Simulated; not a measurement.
## Short convergence ladders for a (001) slab of K3Sb (cut from a parent of space group no. 194; 8 atoms in the cell)

```
CELL_PARAMETERS angstrom
      6.05531     0.00000     0.00000
     -3.02766     5.24405     0.00000
      0.00000     0.00000    22.97970
ATOMIC_POSITIONS crystal
  K  0.33333 0.66667 0.46158
  K  0.66667 0.33333 0.53842
  K  0.66667 0.33333 0.69538
  K  0.33333 0.66667 0.30462
  K  0.00000 0.00000 0.61690
  K  0.00000 0.00000 0.38310
  Sb 0.66667 0.33333 0.38310
  Sb 0.33333 0.66667 0.61690
```

Base method: PBEsol, default PAW files made with PBE (plane waves).

Base settings: basis.ecutwfc = 30.9 Ry; kpoints.mp_grid.grid = 4 4 1; hamiltonian.xc = pbesol; hamiltonian.pseudopotentials = {kind: paw} (the program's default PAW files); scf.occupations.method = fermi_dirac; scf.occupations.width = 0.0015 Ry.

The count of work is k-points × plane waves × bands × iterations; it is no time. 

**The vacuum**

The mesh stays at the base's, so the ladder's end is converged at best in this setting alone.

Only quantities that move along the ladder and can be compared are tabulated.

```tsv
vacuum between outermost atoms (Å)	free energy less the last step's (meV/atom)	largest difference of a force vector from the last step's (eV/Å)	gap on the mesh (eV)	count of work / last
3.0	-49.44	0.233	0.257	0.27
4.0	-19.51	0.136	0.205	0.33
5.0	-6.24	0.064	0.223	0.36
6.0	-1.41	0.022	0.296	0.43
7.0	-0.11	0.004	0.373	0.46
8.0	0.12	0.000	0.422	0.49
10.0	0.07	0.000	0.472	0.49
12.0	0.02	0.000	0.491	0.54
14.0	0.01	0.000	0.497	0.59
17.0	0.00	0.000	0.499	0.67
20.0	0.00	0.000	0.499	0.75
25.0	0.00	0.000	0.499	0.87
30.0	0.00	0.000	0.499	1.0
```

Smallest vacuum between outermost atoms (Å) that holds the forces within 0.005 eV/Å of the last step, with all finer ones: 7.0; the step before is off by 0.022 eV/Å.

Smallest vacuum between outermost atoms (Å) that holds the gap on the mesh within 0.02 eV of the last step, with all finer ones: 12.0; the step before is off by 0.027 eV.

Smallest vacuum between outermost atoms (Å) that holds the free energy within 2 meV/atom of the last step, with all finer ones: 6.0, at 0.43 of the last step's count of work; the step before is off by 6.2 meV/atom.

**The plane-wave cutoff**

The mesh stays at the base's, so the ladder's end is converged at best in this setting alone.

Only quantities that move along the ladder and can be compared are tabulated.

| basis.ecutwfc | free energy less the last step's (meV/atom) | largest difference of a force vector from the last step's (eV/Å) | gap on the mesh (eV) | count of work / last |
|---|---|---|---|---|
| 15.4 Ry | 2176.20 | 0.050 | 0.477 | 0.14 |
| 18.4 Ry | 381.65 | 0.011 | 0.490 | 0.16 |
| 21.7 Ry | 45.35 | 0.003 | 0.494 | 0.21 |
| 26.1 Ry | 1.56 | 0.000 | 0.497 | 0.28 |
| 30.9 Ry | 0.42 | 0.000 | 0.497 | 0.35 |
| 37.1 Ry | 0.09 | 0.000 | 0.497 | 0.46 |
| 46.3 Ry | 0.03 | 0.000 | 0.497 | 0.65 |
| 61.7 Ry | 0.00 | 0.000 | 0.497 | 1.0 |

Coarsest basis.ecutwfc that holds the gap on the mesh within 0.01 eV of the last step, with all finer ones: 18.4 Ry, at 0.16 of the last step's count of work; the step before is off by 0.020 eV.

Coarsest basis.ecutwfc that holds the free energy within 2 meV/atom of the last step, with all finer ones: 26.1 Ry, at 0.28 of the last step's count of work; the step before is off by 45 meV/atom.

Coarsest basis.ecutwfc that holds the forces within 0.02 eV/Å of the last step, with all finer ones: 18.4 Ry, at 0.16 of the last step's count of work; the step before is off by 0.050 eV/Å.

On the base run: the starting cell comes from a database of computed structures (which also holds hypothetical and non-ambient phases and stackings), without a prior relaxation at this level. The slab is cut from that crystal, and its faces are unrelaxed. Its lattice was rescaled by up to half a per cent. Spin-orbit coupling is off.

Left out of this page: 1 run of the series outside the window shown, repeating another row's setting, or not comparable.

Keys are those of the program.
